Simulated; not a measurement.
Consider a 20-atom cell of Sr(Sn,Ge)O3 started in the perovskite structure, site fractions Sn 0.250, Ge 0.750, short-range order -0.33 among the nearest mixed sites of the first mixed sublattice (0 is random, a negative value favours unlike neighbours), space group P-1 at the end. Its start:

```xyz
20
Lattice="3.9276 3.9088 0.0102 -3.9242 3.9054 -0.0086 0.0188 0.0015 7.8972" Properties=species:S:1:pos:R:3 pbc="T T T"
Sr     0.0210    -0.0211     0.1070
Sr    -0.0144    -0.0233     3.8638
Sr    -0.0014     3.8811     0.1032
Sr     0.0116     3.8875     3.8712
Ge     1.9710     1.9330     1.9907
Ge     1.9778     1.9360     5.9370
Ge    -1.9573     1.9315     1.9802
Sn    -1.9499     1.9359     5.9279
O      1.9520     1.7810     0.0743
O      1.9803     2.0848     3.9090
O     -1.9592     2.0970     0.1106
O     -1.9690     1.7712     3.8518
O     -1.9032     3.8863     2.1399
O     -2.2743     3.9790     5.7934
O      1.9132     3.8847     1.8416
O      2.3107     3.7980     6.0681
O      0.0048     1.8740     1.9934
O      0.1075     2.2641     5.9360
O      0.0027     5.8963     1.9805
O     -0.0761     5.5092     5.9445
```

Level of theory: PBE (plane waves to 420 eV, PAW). Spin–orbit coupling is left out. Its k-point mesh 4×4×3, Fermi–Dirac width 0.01 eV.

Predict the alloy's volume, bond lengths and gap.

volume per atom: 12.05 Å³
O–Sr bonds (within 1.22 times the sum of covalent radii): 2.760 Å on average, from 2.545 to 3.091 (46)
Ge–Sr bonds (within 1.22 times the sum of covalent radii): 3.378 Å on average, from 3.329 to 3.475 (24)
Ge–O bonds (within 1.22 times the sum of covalent radii): 1.942 Å on average, from 1.890 to 2.032 (18)
Sn–Sr bonds (within 1.22 times the sum of covalent radii): 3.449 Å on average, from 3.434 to 3.468 (8)
PBE gap over the mesh and listed points off it: 0.90 eV
